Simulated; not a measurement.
**3 layers of BP-ML, started at antiparallel, shifted by (2/3,1/3) (BP-ML is planar boron phosphide; facing B atop B, with P over the hollows of the next layer, a registry that symmetry holds and that was not tested against sliding; BP-ML a predicted or substrate-bound sheet, here free)**

The numbers are results of PBE+D3(BJ) (plane waves to 420 eV, PAW), not measurements. Scalar-relativistic, without spin–orbit coupling; PBE gaps are too small against experiment. Its k-point mesh 12×12×1, Fermi–Dirac width 0.01 eV. A dipole correction is on.

The gap between facing atomic planes is 3.51, 3.51 Å, the step of the vacuum level across the stack (top less bottom) is 0.00 eV and the PBE gap over the mesh and listed points off it comes out as 0.10 eV, direct. The valence and conduction edges under the vacuum level of the lower face comes out as 5.17 and 5.07 eV.

```yaml
crystal:
  lattice:
    - [3.20577, 0.00000, 0.00000]
    - [-1.60289, 2.77628, 0.00000]
    - [0.00000, 0.00000, 24.70000]
  atoms:
    - { symbol: B, position: [0.33333, 0.66667, 0.35784] }
    - { symbol: P, position: [0.66667, 0.33333, 0.35792] }
    - { symbol: B, position: [0.33333, 0.66667, 0.50000] }
    - { symbol: P, position: [0.00000, 0.00000, 0.50000] }
    - { symbol: B, position: [0.33333, 0.66667, 0.64216] }
    - { symbol: P, position: [0.66667, 0.33333, 0.64208] }
```
